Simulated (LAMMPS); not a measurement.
SiC (zinc blende) at 1740 K and zero pressure, started from the crystal, with several potentials, in cells of their own sizes.

Models:
- MEAM SiC.meam: classical MD, pair style meam, file SiC.meam (LAMMPS)
- SiC.edip: classical MD, pair style edip/multi, file SiC.edip (LAMMPS)
- SiC.gw: classical MD, pair style gw, file SiC.gw (LAMMPS)
- SiC.vashishta: classical MD, pair style vashishta, file SiC.vashishta (LAMMPS); P. Vashishta, R. K. Kalia, A. Nakano, and J. P. Rino. J. Appl. Phys. 101, 103515 (2007).
- SiCGe.tersoff-Si(D)-C: classical MD, pair style tersoff, file SiCGe.tersoff (SiCGe.tersoff-Si(D)-C) (LAMMPS); Tersoff, Phys Rev B, 39, 5566 (1989)
- SiC_1994.tersoff: classical MD, pair style tersoff, file SiC_1994.tersoff (LAMMPS); Tersoff, Phys Rev B, 49, 16349 (1994)
- SiC_Erhart-Albe.tersoff: classical MD, pair style tersoff, file SiC_Erhart-Albe.tersoff (LAMMPS); Erhart and Albe, Phys Rev B, 71, 035211 (2005)

```tsv
potential	state	volume	first peak of g(r), C-Si	coordination number of C by Si	mean phonon frequency	rough cost (ms per atom and simulated ps)
SiC.edip	crystal; no diffusion seen in 30 ps	10.717 ± 0.001 Å³/atom	1.91 Å, height 8.7	4.00 (counted to 2.86 Å)	19.2 THz	3 to 10
MEAM SiC.meam	crystal; no diffusion seen in 21 ps	10.966 ± 0.002 Å³/atom	1.92 Å, height 11.3	4.00 (counted to 2.70 Å)	25.4 THz	10 to 30
SiC.gw	crystal; no diffusion seen in 30 ps	10.472 ± 0.002 Å³/atom	1.89 Å, height 8.1	4.00 (counted to 2.54 Å)	16.8 THz	3 to 10
SiCGe.tersoff-Si(D)-C	crystal; no diffusion seen in 30 ps	10.8697 ± 0.0008 Å³/atom	1.91 Å, height 8.7	4.00 (counted to 2.70 Å)	21.7 THz	3 to 10
SiC_1994.tersoff	crystal; no diffusion seen in 30 ps	10.691 ± 0.001 Å³/atom	1.90 Å, height 9.3	4.00 (counted to 2.70 Å)	23.5 THz	3 to 10
SiC_Erhart-Albe.tersoff	crystal; no diffusion seen in 30 ps	10.9083 ± 0.0009 Å³/atom	1.91 Å, height 8.6	4.00 (counted to 2.74 Å)	20.6 THz	1 to 3
SiC.vashishta	crystal; no diffusion seen in 30 ps	10.927 ± 0.002 Å³/atom	1.89 Å, height 7.5	4.00 (counted to 2.78 Å)	17.3 THz	10 to 30
```

Costs are rough: whole-run CPU time with set-up and analysis, from shared machines, in bands a factor of about three wide.

Caution (all rows): a run this short can hold a crystal over, or a liquid under, the potential's own melting point, which these runs don't give.

States go by the mean squared displacement: a species diffuses where it passes 1.5 Å², still rises and gives D over 1e-6 cm²/s; a crystal has left its structure where atoms lie 0.35 Å off their sites on average or a cubic box changes its shape by 3 %, or the axial ratios of another lie 8 % off the starting cell's, which the potential's own relaxation can also do.

Uncertainties are statistical and leave out the potential's own error.
